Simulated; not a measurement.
ZrPbO$_{3}$ (Amm2), the program with PBEsol with spin-orbit coupling, rigid bands. Band gap 2.34 eV, N_c = 1.42e19 cm⁻³ and N_v = 1.45e19 cm⁻³ at 300 K, conductivity masses along y (a = (4.12, 0.00, 0.00) Å; b = (0.00, 2.93, 3.00) Å; c = (0.00, -2.93, 3.00) Å) of 0.350 mₑ (electrons) and 1.07 mₑ (holes). Take k_BT = 0.02585 eV.

### Question
What thermal injection velocity √(2k_BT/πm) limits a ballistic channel along the direction named?

### Answer
9.09e6 cm/s for electrons and 5.20e6 cm/s for holes, a ratio of √(m_h/m_e) = 1.75, for dilute carriers.

### Question
Find the intrinsic carrier density and the intrinsic Fermi level.

### Answer
n_i = √(N_c N_v) exp(−E_g/2k_BT) = 1.43e19 × exp(−45.26) = 3.2e-1 cm⁻³. The level lies (k_BT/2) ln(N_v/N_c) = 0 meV from mid-gap (positive towards the conduction band). Each 0.1 eV added to the gap lowers n_i by a factor of 6.9.

### Question
A film of it is 8 nm thick, with its normal along the direction named. Estimate the confinement energies in an infinite well.

### Answer
ħ²π²/(2m t²) = 0.376 eV·nm²/(m/mₑ × t²) gives 16.8 meV for electrons and 5.49 meV for holes, so the gap would widen to about 2.36 eV. Finite barriers and nonparabolic bands lower this, and with several valleys or bands the heaviest mass along the normal sets the lowest level, not this average.

Rigid bands with the computed gap; masses take one relaxation time for all states.

Formula and space group known from diffraction (Crystallography Open Database), not checked to be the room-temperature form: ZrPbO3 (Amm2).
